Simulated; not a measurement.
Relaxed 32-atom cells of Ga(P,As) in the zinc blende type, of low symmetry and near-random order, with the end members in the same type and cell. Here −b is the interaction parameter Ω of a regular solution.

Computed with PBE (plane waves to 420 eV, PAW). Spin–orbit coupling is left out; PBE gaps are too small against experiment.

```
cell      fraction of As  mixing enthalpy (meV a mixed site)
--------  --------------  ----------------------------------
GaP                    0                                   0
Ga4AsP3           0.2500                                  10
Ga8As3P5          0.3750                                  13
Ga2AsP            0.5000                            withheld
Ga8As5P3          0.6250                                  12
Ga4As3P           0.7500                                  10
GaAs                   1                                   0
```

### Question
Fit y = y0 + (y1 − y0) x − b x (1 − x), with y0 and y1 the end rows to the rows shown by least squares, with x the second column and y the third, and predict the withheld row.

### Answer
The fit gives b = -53, with a root-mean-square miss of 0.3 on the rows shown. At x = 0.5000 it predicts 13; the run gives 13, a miss of 0.
